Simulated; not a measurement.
The reference is ZnSnO$_{3}$ (space group R3c, No. 161).

```
CELL_PARAMETERS angstrom
      2.67093     1.54206     4.73637
     -2.67093     1.54206     4.73637
      0.00000    -3.08412     4.73637
ATOMIC_POSITIONS crystal
  Zn 0.29384 0.29384 0.29384
  Zn 0.79384 0.79384 0.79384
  Sn 0.01219 0.01219 0.01219
  Sn 0.51219 0.51219 0.51219
  O  0.72364 0.11706 0.40357
  O  0.40357 0.72364 0.11706
  O  0.11706 0.40357 0.72364
  O  0.90357 0.61706 0.22364
  O  0.22364 0.90357 0.61706
  O  0.61706 0.22364 0.90357
```

Cartesian axes are those of the cell as printed.

The values are results of PBE/PAW, scalar-relativistic without spin-orbit coupling, earlier PAW set, not measurements.

Before the change:

The band gap is 1.10 eV and the width of the top valence band is 0.29 eV.

Perturbation: uniaxial stress, 0.5 GPa tension along z, with the cell and atoms free to relax against it.

Question: Estimate the effect on the strain response.

Answer: The strain response (xx, yy, zz) amounts to (−0.07, −0.07, +0.28) %.

Question: Predict the new band gap.

Answer: The band gap decreases by 0.01 eV, from 1.10 eV to 1.09 eV.

Question: Predict the new width of the top valence band.

Answer: The width of the top valence band stays 0.29 eV.

Question: How does this affect the energy relative to the base?

Answer: The energy stays essentially unchanged.

Beyond what the load breaks, stability against distortions was not tested.
